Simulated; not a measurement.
**Amorphous Ti20O42Zr**

Preparation: random packing, a CHGNet melt and quench, and a DFT relaxation. O atoms were pushed apart under 1.9 Å during the dynamics, to hinder bonds among them. The hot cell started wider than the set density and was brought back towards it in steps. It is the lowest in DFT energy of 2 quenches. It is a model cell: composition and starting density were chosen by hand, and all elements were melted together. No dispersion term was used.

Methods: PBE, scalar-relativistic without spin-orbit coupling; r2SCAN, scalar-relativistic without spin-orbit coupling; HSE06, scalar-relativistic without spin-orbit coupling. Geometry, pressure, stress and energy are those of the PBE run. Its sampling: a 2×2×2 Γ-centred mesh; Fermi-Dirac width 0.02 eV; no spin polarisation. Other functionals are single points at the zone centre (r2SCAN at 500 eV; exact exchange cut at the cell's faces), free to take moments where seeds were set. At PBE the levels at the filled edge of the gap are localised (band-tail or defect states).

```json
{
  "number_of_atoms_in_the_cell": "63",
  "Density (held, not predicted)": "3.69 g/cm^3",
  "volume_per_atom": "12.30 Å^3",
  "Pressure on a 2×2×2 Γ-centred mesh": "1.73 GPa",
  "Largest force and stress component on that mesh (the relaxation ran on the zone centre alone)": "0.10 eV/Å and 1.8 GPa",
  "Energy relative to anatase TiO2 + monoclinic ZrO2 (lowest mix at this level among the phases computed, not always the ambient ones)": "0.134 eV/atom",
  "Level gap on a 2×2×2 Γ-centred mesh (PBE)": "2.71 eV",
  "Level gap at the zone centre (PBE)": "2.74 eV",
  "Level gap at the zone centre (r2SCAN)": "3.08 eV",
  "Level gap at the zone centre (HSE06)": "4.27 eV"
}
```

Cut-offs for bonds: Ti-Ti 3.12 Å, Ti-O 2.54 Å, Ti-Zr 3.27 Å, O-O 1.58 Å, O-Zr 2.65 Å, Zr-Zr 3.41 Å. Two cations that share two anions don't count as bonded, nor two that share one unless they lie closer than Ti-Ti 3.04 Å, Ti-Zr 3.18 Å, Zr-Zr 3.32 Å.

```yaml
Mean coordination of Ti by anions: 5.35 (13 with 5, 7 with 6)
Mean coordination of O: 2.69 (13 with 2, 29 with 3)
Mean coordination of Zr by anions: 6.00 (1 with 6)
Mean Ti-O bond: 1.953 Å (spread 0.132 Å, 107 counted)
Mean O-Zr bond: 2.117 Å (spread 0.060 Å, 6 counted)
```

Its density started from a set value of 3.69 g/cm³. The quench (nominally 360 K/ps over its main leg) was far faster than any real one, so the model tends to hold more defects than a real film. One small periodic cell is one sample of the glass; other quenches scatter about these values. The volume was held where the preparation left it and the shape relaxed, at a PBE pressure of 1.7 GPa. Stress components on the final sampling reach 1.8 GPa.
